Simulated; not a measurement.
Response to strain in Fe

Consider Fe in the hcp (Mg type) structure (space group P6_3/mmc, No. 194; not spin-polarised; a cell from a computed database, its experimental status unchecked; relaxed with 0.1 eV smearing).

```
Fe
1.0
    2.42961     0.00000     0.00000
   -1.21481     2.10410     0.00000
    0.00000     0.00000     3.84381
Fe
2
Direct
  0.33333   0.66667   0.25000
  0.66667   0.33333   0.75000
```

Cartesian axes are those of the cell as printed.

Strains are applied to the cell and any free atomic positions relax; under biaxial strain the out-of-plane vector relaxes too; under stress the whole cell relaxes.

Method: PBEsol/PAW, without spin-orbit coupling.

Notes on the quantities. pressure: mean of the normal stresses, compression positive.

```csv
variant,volume per atom,pressure,space group
base,9.83 Å³,0.0 GPa,P6_3/mmc (No. 194)
"biaxial strain −2.28 %, plane normal [001], relaxed out of plane",[?],[?],P6_3/mmc (No. 194)
"biaxial strain +3.56 %, plane normal [001], relaxed out of plane",10.35 Å³,-13.8 GPa,P6_3/mmc (No. 194)
"biaxial strain +3.74 %, plane normal [001], relaxed out of plane",10.38 Å³,-14.3 GPa,P6_3/mmc (No. 194)
isotropic strain +5.75 %,11.62 Å³,-36.6 GPa,P6_3/mmc (No. 194)
uniaxial strain ε_xx = −5.62 %,9.27 Å³,22.1 GPa,Cmcm (No. 63)
"uniaxial stress, 5 GPa compression along x",9.77 Å³,–,Cmcm (No. 63)
```

Q: Complete the table.

A: 
- biaxial strain −2.28 %, plane normal [001], relaxed out of plane, volume per atom: 9.49 Å³
- biaxial strain −2.28 %, plane normal [001], relaxed out of plane, pressure: 12.4 GPa

Beyond what the load breaks, stability against distortions was not tested. Seeded moments were not kept for the base. The final runs are not spin-polarised. Fe has a high density of states at the Fermi level and may be magnetic at this level. This is not the structure that Fe has at room temperature and ambient pressure.
